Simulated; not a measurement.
ZrSiO₄ (I4₁/amd, No. 141), treated with LDA (PAW).

Run with plane-wave cutoff 520 eV, 8×8×8 k mesh, perturbation theory, scalar-relativistic PAW data made under PBE.

Cell (relaxed at this level):

```cif
data_O8Si2Zr2
_chemical_formula_sum 'Zr2 Si2 O8'
_space_group_name_H-M_alt 'P 1'
_space_group_IT_number 1
_cell_length_a 5.50776
_cell_length_b 5.50776
_cell_length_c 5.50776
_cell_angle_alpha 106.880
_cell_angle_beta 106.880
_cell_angle_gamma 114.788
loop_
_space_group_symop_operation_xyz
  'x, y, z'
loop_
_atom_site_label
_atom_site_type_symbol
_atom_site_fract_x
_atom_site_fract_y
_atom_site_fract_z
_atom_site_occupancy
Zr1 Zr 0.75000 0.25000 0.50000 1
Zr2 Zr 0.00000 0.00000 0.00000 1
Si1 Si 0.25000 0.75000 0.50000 1
Si2 Si 0.50000 0.50000 0.00000 1
O1 O 0.13453 0.31910 0.81543 1
O2 O 0.06910 0.75367 0.68457 1
O3 O 0.50367 0.31910 0.18457 1
O4 O 0.06910 0.38453 0.31543 1
O5 O 0.61547 0.93090 0.68457 1
O6 O 0.68090 0.86547 0.18457 1
O7 O 0.24633 0.93090 0.31543 1
O8 O 0.68090 0.49633 0.81543 1
```

### Question
Give the computed electronic dielectric constant ε∞ (mean over three axes) and dielectric constant ε0 (ions relaxed) (mean over three axes).

### Answer

electronic dielectric constant ε∞ (mean over three axes): 4.16
dielectric constant ε0 (ions relaxed) (mean over three axes): 12.1

It cost about 50 core-minutes (a rough figure) of CPU time.

The program is an electronic-structure code.
